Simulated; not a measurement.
Starting structure for Cu on the 1x1 (101) surface of tetragonal HfO2 (a metastable polymorph) (cut with top plane O), one in a 1x1 cell, started at the site 'bridge O-O (span 4.0 Å)'.

Host crystal: tetragonal HfO2, with a band gap (PBE, scalar-relativistic without spin-orbit coupling).

```
CELL_PARAMETERS angstrom
      3.60437     0.00000     0.00000
      0.00000     6.37980     0.00000
      0.00000     0.00000    27.00000
ATOMIC_POSITIONS crystal
  O  0.50000 0.49823 0.35994
  O  0.00000 0.06249 0.36635
  Hf 0.00000 0.67743 0.39515
  Hf 0.50000 0.20103 0.38953
  O  0.50000 0.82681 0.41413
  O  0.00000 0.39012 0.42622
  O  0.50000 0.16626 0.46739
  O  0.00000 0.72762 0.47620
  Hf 0.00000 0.35300 0.50309
  Hf 0.50000 0.87026 0.49690
  O  0.50000 0.49563 0.52380
  O  0.00000 0.05699 0.53261
  O  0.50000 0.83313 0.57378
  O  0.00000 0.39644 0.58587
  Hf 0.00000 0.02223 0.61047
  Hf 0.50000 0.54583 0.60485
  O  0.50000 0.16076 0.63365
  O  0.00000 0.72503 0.64006
  Cu 0.25000 0.44289 0.71414
```

Method: PBE (plane waves to 420 eV, PAW).

Model: 19-atom slab, 7.6 Å thick at the start under the adsorbate (thin: gaps and levels are the slab's own), 6x3x1 mesh, Fermi-Dirac 0.01 eV, dipole correction, 8 atoms held, the rest relaxed; no symmetry held; spin-polarised, no spin-orbit, no U, no dispersion correction. Held atoms (counted from 1): 1, 2, 3, 4, 5, 6, 7, 8.

Q: Which atoms move most when this structure relaxes, how far, and what energy is gained?

A: the energy falls by 0.45 eV. The run ends with a moment of 0.0 μB a cell. At the end the Cu is bonded to one O at 1.95 Å, with the nearest Hf at 2.86 Å. In PBE this end structure is, or lies within 0.03 eV of, the lowest of the starts that converged. Moves over a fifth of the largest (Å, atoms counted from 1):

```
atom     Δx    Δy     Δz
----  -----  ----  -----
Cu19  -0.42  0.91  -0.43
O18   -0.25  0.21   0.13
```

Path of the relaxation:

| step | E − E_final (eV) | largest force component (eV/Å) |
|---|---|---|
| 1 | 0.449 | 0.410 |
| 3 | 0.318 | 0.197 |
| 4 | 0.255 | 0.288 |
| 6 | 0.093 | 0.252 |
| 9 | 0.017 | 0.130 |
| 11 | 0.005 | 0.127 |
| 12 | 0.002 | 0.061 |
| 14 | 0.000 | 0.006 |
